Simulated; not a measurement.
The structure below was relaxed with r2SCAN+rVV10, no spin-orbit coupling.

```yaml
crystal:
  lattice:
    - [3.40996, 0.00000, 0.00000]
    - [-1.70498, 2.95311, 0.00000]
    - [0.00000, 0.00000, 5.74072]
  atoms:
    - { symbol: Ti, position: [0.00000, 0.00000, 0.00000] }
    - { symbol: S, position: [0.33333, 0.66667, 0.24491] }
    - { symbol: S, position: [0.66667, 0.33333, 0.75509] }
```

Problem. Find the space group and the Wyckoff positions.

Solution. Space group P-3m1 (No. 164); a = b = 3.4100 Å, c = 5.7407 Å, α = β = 90.00°, γ = 120.00°

```
atom  site  symmetry       x       y       z
----  ----  --------  ------  ------  ------
Ti      1a      -3m.  0.0000  0.0000  0.0000
S       2d       3m.  0.3333  0.6667  0.2449
```

Stability against distortions was not tested. All final runs are without spin polarisation. The cell was made from TiTe2 by this change: Te → S.
